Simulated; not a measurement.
Start of a relaxation of zinc blende AlAs, (111) cell, strained to InP (held in plane at the lattice of InP):

```xyz
6
Lattice="4.2144 0.0000 0.0000 -2.1072 3.6497 0.0000 0.0000 0.0000 9.6458" Properties=species:S:1:pos:R:3 pbc="T T T"
Al     0.0000     0.0000     0.0000
As     0.0000     0.0000     2.4114
Al     0.0000     2.4332     3.2153
As     0.0000     2.4332     5.6267
Al     2.1072     1.2166     6.4305
As     2.1072     1.2166     8.8420
```

Level of theory: PBE (plane waves to 420 eV, PAW). Spin–orbit coupling is left out. Its k-point mesh 9×9×3, Fermi–Dirac width 0.01 eV.

Held fixed: cell quantities a, b, angles; free forces relaxed under 0.01 eV/Å.

Q: What does it relax into, and how much energy is released?

A: The energy falls by 0.054 eV, and the end has space group R3m, which the start had and the run cannot lower.

```xyz
6
Lattice="4.2144 0.0000 0.0000 -2.1072 3.6497 0.0000 0.0000 0.0000 9.7405" Properties=species:S:1:pos:R:3 pbc="T T T"
Al     0.0000     0.0000    -0.0246
As     0.0000     0.0000     2.4597
Al     0.0000     2.4332     3.2223
As     0.0000     2.4332     5.7065
Al     2.1072     1.2166     6.4691
As     2.1072     1.2166     8.9533
```
